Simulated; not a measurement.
Base system: NbN in the rock salt structure (space group Fm-3m, No. 225; relaxed with 0.1 eV smearing).

```xyz
2
Lattice="0.0000 2.2059 2.2059 2.2059 0.0000 2.2059 2.2059 2.2059 0.0000" Properties=species:S:1:pos:R:3 pbc="T T T"
N      0.0000     0.0000     0.0000
Nb     2.2059     2.2059     2.2059
```

Cartesian axes are those of the cell as printed.

Level of theory: r2SCAN, no SOC.

Base values:

The space group is Fm-3m (No. 225) and the volume per atom is 10.73 Å³.

Modification: 2 GPa uniaxial tension along x, with the cell and atoms free to relax against it.

### Question
Predict the new mean lateral Poisson ratio.

### Answer
The mean lateral Poisson ratio is 0.17.

### Question
Estimate the effect on the space group.

### Answer
The space group goes from Fm-3m (No. 225) to I4/mmm (No. 139).

### Question
Predict the new volume per atom.

### Answer
The volume per atom goes up by 0.02 Å³, from 10.73 Å³ to 10.76 Å³.

Only the symmetry that the load breaks is released, and stability is untested.
